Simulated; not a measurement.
**A computed series for Li: alloy series**

Base system: Li in the bcc (W type) structure (space group Im-3m, No. 229; a = 3.435 Å).

The other end (x = 1) is Na in the bcc (W type) structure (space group Im-3m, No. 229): 36.92 Å³/atom, gap zero.

Na replaces a fraction x of Li; each row is one arrangement (x, atoms in the cell, starting space group or random), fully relaxed.

Level of theory: PBE, no spin-orbit coupling, earlier PAW set.

Notes on the quantities. mixing energy: to 0.01 eV only: unlike meshes or grids; deviation of the volume from the linear: Vegard-type) interpolation.

| variant | mixing energy | shortest interatomic distance | deviation of the volume from the linear |
|---|---|---|---|
| base | – | 2.975 Å | – |
| x(Na) = 0.25, 4 atoms, P2/m | +0.04 eV/atom | 2.966 Å | -0.5 % |
| x(Na) = 0.333, 3 atoms, I4/mmm | +0.04 eV/atom | 3.029 Å | -0.8 % |
| x(Na) = 0.5, 4 atoms, P2_1/m | +0.05 eV/atom | 3.140 Å | -0.4 % |
| x(Na) = 0.75, 4 atoms, R-3m | +0.04 eV/atom | 3.485 Å | -0.3 % |
| x(Na) = 0.75, 4 atoms, Immm | +0.03 eV/atom | 3.356 Å | -0.1 % |

These are small ordered cells, not random alloys; other orderings at the same x differ. No phonon test of stability was made. Under x(Na) = 0.333, 3 atoms, I4/mmm the cell changed shape so far that it is another structure.
